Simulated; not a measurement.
The starting structures come from a database of crystals and need not be the phases stable at ambient conditions.

 Where the default PAW files enter, the runs use the earlier of the program's two default sets.

Data:

```yaml
crystal:
  lattice:
    - [5.28485, 0.00000, 0.00000]
    - [2.64242, 4.57681, 0.00000]
    - [2.64243, 1.52560, 4.84596]
  atoms:
    - { symbol: Li, position: [0.63781, 0.63781, 0.08657] }
    - { symbol: Li, position: [0.36219, 0.36219, 0.91343] }
    - { symbol: Nb, position: [0.85560, 0.85560, 0.43319] }
    - { symbol: Nb, position: [0.14440, 0.14440, 0.56681] }
    - { symbol: O, position: [0.78391, 0.43784, 0.73241] }
    - { symbol: O, position: [0.21609, 0.56216, 0.26759] }
    - { symbol: O, position: [0.43784, 0.04584, 0.73241] }
    - { symbol: O, position: [0.56216, 0.95416, 0.26759] }
    - { symbol: O, position: [0.04584, 0.78391, 0.73241] }
    - { symbol: O, position: [0.95416, 0.21609, 0.26759] }
```

Space group of this cell: R-3. The cell is taken as given; by r2SCAN its mean pressure is -8.9 GPa.

Level of theory: r2SCAN (plane waves, PAW).

The current runs along the normal of the first two printed vectors; no spin-orbit coupling. Scaled by the factor s: both lengths across the current (ions clamped). The meshes follow the cell: 8×8×8 and 12×12 across at s = 0.98, 8×8×8 and 12×12 across at s = 1.00, 8×8×8 and 6×6 across at s = 1.02.

| s | mean pressure (GPa) | slowest mid-gap decay constant κ (1/Å) |
|---|---|---|
| 0.98 | -0.7 | ? |
| 1.00 | -8.9 | 0.492 |
| 1.02 | -15.5 | 0.477 |

Q: Take the slope of the slowest mid-gap decay constant κ against ln s from the two given rows, extrapolate to s = 0.98, and say what the run there gives.

A: Slope = (0.477 − 0.492) / ln 1.02 = -0.757 1/Å. The line gives 0.492 + (-0.757) × ln 0.98 = 0.507 1/Å. The run gives 0.505 1/Å, which agrees with the line within the rounding of the rows.
